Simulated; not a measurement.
## Response to strain in Si

The parent structure is Si in the diamond structure (space group Fd-3m, No. 227; a = 5.402 Å). Axes: x, y, z lie along the cube axes.

Strains are applied to the cell and any free atomic positions relax; under biaxial strain the out-of-plane vector relaxes too.

Calculations: LDA, PAW, 420 eV (without spin-orbit coupling).

```tsv
case	band gap	smallest direct gap	volume per atom
base	0.45 eV	2.53 eV	19.71 Å³
biaxial strain −3.00 %, plane normal [001], relaxed out of plane	0.08 eV	2.36 eV	18.98 Å³
biaxial strain −2.50 %, plane normal [001], relaxed out of plane	0.15 eV	2.39 eV	19.10 Å³
biaxial strain −2.00 %, plane normal [001], relaxed out of plane	0.21 eV	2.42 eV	(withheld)
biaxial strain −1.50 %, plane normal [001], relaxed out of plane	0.27 eV	2.45 eV	19.35 Å³
biaxial strain +0.50 %, plane normal [001], relaxed out of plane	0.36 eV	2.47 eV	19.82 Å³
biaxial strain +1.00 %, plane normal [001], relaxed out of plane	(withheld)	2.40 eV	19.94 Å³
biaxial strain +2.00 %, plane normal [001], relaxed out of plane	0.11 eV	2.28 eV	20.17 Å³
biaxial strain +2.50 %, plane normal [001], relaxed out of plane	zero	–	20.28 Å³
biaxial strain +3.00 %, plane normal [001], relaxed out of plane	zero	–	20.39 Å³
```

Question: Complete the table.

Answer: 
- biaxial strain −2.00 %, plane normal [001], relaxed out of plane, volume per atom: 19.23 Å³
- biaxial strain +1.00 %, plane normal [001], relaxed out of plane, band gap: 0.28 eV

The mesh was chosen for an insulator and is coarse for the gapless case. Whether these cells are dynamically stable was not tested. Gaps under 0.05 eV, about the width of the smearing, are given as zero. LDA underestimates the gap of Si throughout, so the zero gaps at +2.50 % and +3.00 % are the functional's error rather than a property of the material, and the small gaps at the other strains are too low as well.
